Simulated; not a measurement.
## Response to strain in SnO

The parent structure is SnO (space group P4/nmm, No. 129; a = 3.767 Å, c = 4.557 Å; layered, stacked along the Cartesian z axis; relaxed with 0.1 eV smearing). Axes: x, y, z lie along a, b, c of the conventional cell.

Strains are applied to the cell and any free atomic positions relax; under biaxial strain the out-of-plane vector relaxes too; under stress the whole cell relaxes.

All numbers come from PBEsol-D3(BJ) (PAW, no SOC), earlier PAW set.

| change | volume per atom | space group |
|---|---|---|
| base | 16.17 Å³ | P4/nmm (No. 129) |
| biaxial strain −1.36 %, plane normal [001], relaxed out of plane | … | P4/nmm (No. 129) |
| isotropic strain +1.19 % | 16.76 Å³ | P4/nmm (No. 129) |
| uniaxial stress, 1 GPa compression along x | … | Pmmn (No. 59) |

Task: Some entries are withheld; estimate them.

Result: 
- biaxial strain −1.36 %, plane normal [001], relaxed out of plane, volume per atom: 15.86 Å³
- uniaxial stress, 1 GPa compression along x, volume per atom: 16.12 Å³

Stability under load was not tested beyond the relaxation. All final runs are without spin polarisation.
